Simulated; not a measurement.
# Eu under a change: pressure −2 GPa

Start from Eu in the bcc (W type) structure (space group Im-3m, No. 229; a = 4.2330 Å; ferromagnetic).

The change: a negative pressure, −2 GPa.

Calculations: plane-wave PAW DFT at the PBEsol level (unnamed code 420 eV), without spin-orbit coupling, earlier PAW set. Settings: 15×15×15 k-points, 0.05 eV Fermi–Dirac smearing.

| quantity | base | changed | shift |
|---|---|---|---|
| volume per atom | 37.92 Å³ | 44.82 Å³ | +6.90 Å³ |
| density | 6.65 g/cm³ | 5.63 g/cm³ | -1.02 g/cm³ |
| shortest interatomic distance | 3.666 Å | 3.876 Å | +0.210 Å |
| enthalpy H = E + PV relative to the base's energy | – | -0.51 eV/atom | – |
| band gap | zero | zero | – |
| magnetic state | ferromagnetic | ferromagnetic | – |
| largest site moment | 6.96 μB | 7.05 μB | +0.09 μB |

Cost of the whole job for the changed cell (relaxation, final SCF and bands): about 2.5 core-minutes (a rough figure).

The magnetic state is the one reached from the starting moments; the real material's order can differ, and small cells can't hold many antiferromagnetic ones. The state of the 4f shell was not checked for lower solutions. Load acts through the strain it causes; cell and atoms are relaxed under it. Stability against distortions was not tested.
